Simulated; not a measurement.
```xyz
24
Lattice="-0.0676 5.3878 5.3867 0.1548 -5.4128 5.4118 5.6236 -5.5169 0.0580" Properties=species:S:1:pos:R:3 pbc="T T T"
Hf     0.1671    -3.8607     6.5681
Y      0.0952     1.6047     6.6417
Y      5.5984    -7.0129     3.9232
Y      5.5611    -1.6234     4.0168
Y      2.6350     1.4876     3.9482
Y      2.6501    -3.8886     4.0930
Y      3.0501    -1.6091     6.7120
Hf     3.1183    -7.1905     6.7394
F      2.3461    -5.3830     7.5516
F      1.8479     0.1197     7.6541
F      3.7054    -5.8241     5.0287
F      3.5227    -0.4237     4.7262
F      0.8376     0.3253     4.8645
O      0.8535    -5.0219     4.9767
O      4.8705    -5.6176     2.1565
F      4.8705    -5.8707     7.4537
O      4.2333    -2.9519     8.0734
O      4.1017    -2.8857     2.5795
O      1.5319     2.8749     5.3493
O      1.4792    -2.4701     5.3555
O      4.3814    -8.3663     5.4479
O      4.3181    -2.9249     5.3453
O      1.3808    -2.8322     7.9846
O      1.4816    -2.5563     2.5814
```

The mixing enthalpy is taken against the end members in the polar orthorhombic (Pca2_1) type (which need not be the stable form of every end member), relaxed in the same cell and mesh.

Levels used, each named beside its values: PBE (plane waves to 420 eV, PAW); PBE with spin-orbit coupling (plane waves to 420 eV, PAW); HSE06 (plane waves to 420 eV, PAW). Geometries and values that name no level are of the first. Values not marked SOC have no spin–orbit coupling; PBE gaps are too small against experiment. Its k-point mesh 4×4×4, Fermi–Dirac width 0.01 eV. HSE06 ran on meshes of its own (3×3×3); its edges and gaps are taken over the mesh and over extra points off it, mostly where PBE has its edges.

Give the composition and order of this alloy cell, and its volume, bond lengths, mixing enthalpy and gap.

A 24-atom cell of (Hf,Y)(O,F)O started in the polar orthorhombic (Pca2_1) structure, site fractions Hf 0.250, Y 0.750, O 0.250, F 0.750, short-range order -0.17 among the nearest mixed sites of the first mixed sublattice (0 is random, a negative value favours unlike neighbours), space group P1 at the end.
- volume per atom: 13.39 Å³
- O–Y bonds (within 1.22 times the sum of covalent radii): 2.290 Å on average, from 2.165 to 2.429 (28)
- F–Y bonds (within 1.22 times the sum of covalent radii): 2.407 Å on average, from 2.246 to 2.952 (15)
- Hf–O bonds (within 1.22 times the sum of covalent radii): 2.128 Å on average, from 2.022 to 2.320 (10)
- F–Hf bonds (within 1.22 times the sum of covalent radii): 2.233 Å on average, from 2.127 to 2.307 (3)
- mixing enthalpy per site of the first mixed sublattice: 110 meV
- departure of the mean lattice parameter from Vegard's line: under 0.15 %, inside the noise of the relaxations
- PBE gap over the mesh and listed points off it: 4.58 eV
- HSE06 gap (3×3×3 mesh): 6.16 eV
- PBE+SOC gap over the mesh and listed points off it: 4.58 eV
